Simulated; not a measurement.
The starting structures come from a database of crystals and need not be the phases stable at ambient conditions.

 Where the default PAW files enter, the runs use the earlier of the program's two default sets.

By PBEsol, the system below comes out a metal.

Input:

```yaml
crystal:
  lattice:
    - [2.72327, 0.00000, 0.00000]
    - [-0.90776, 2.56752, 0.00000]
    - [0.90776, 1.28376, 2.22354]
  atoms:
    - { symbol: Pd, position: [0.00000, 0.00000, 0.00000] }
```

Space group of this cell: Im-3m, bcc (W type), a hypothetical phase here: palladium is fcc at ambient conditions. The cell is taken as given; by PBEsol its mean pressure is -10.0 GPa.

Method: PBEsol (plane waves, PAW).

The current runs along the normal of the first two printed vectors; no spin polarization and no spin-orbit coupling. Scaled by the factor s: the length along the current (ions clamped). Meshes 26×26×26 and 36×36 across the current in all rows.

```
s     mean pressure (GPa)  ballistic conductance per area (both spins) (× 10¹⁵ S/m²)
----  -------------------  ---------------------------------------------------------
0.97                 -5.0                                                          ?
1.00                -10.0                                                       1.60
1.03                -13.7                                                       1.52
```

Take the slope of the ballistic conductance per area (both spins) against ln s from the two given rows, extrapolate to s = 0.97, and say what the run there gives.

Slope = (1.52 − 1.60) / ln 1.03 = -2.71 × 10¹⁵ S/m². The line gives 1.60 + (-2.71) × ln 0.97 = 1.68 × 10¹⁵ S/m². The run gives 1.65 × 10¹⁵ S/m², under the line: the conductance rises on compression, but by less than the line predicts.
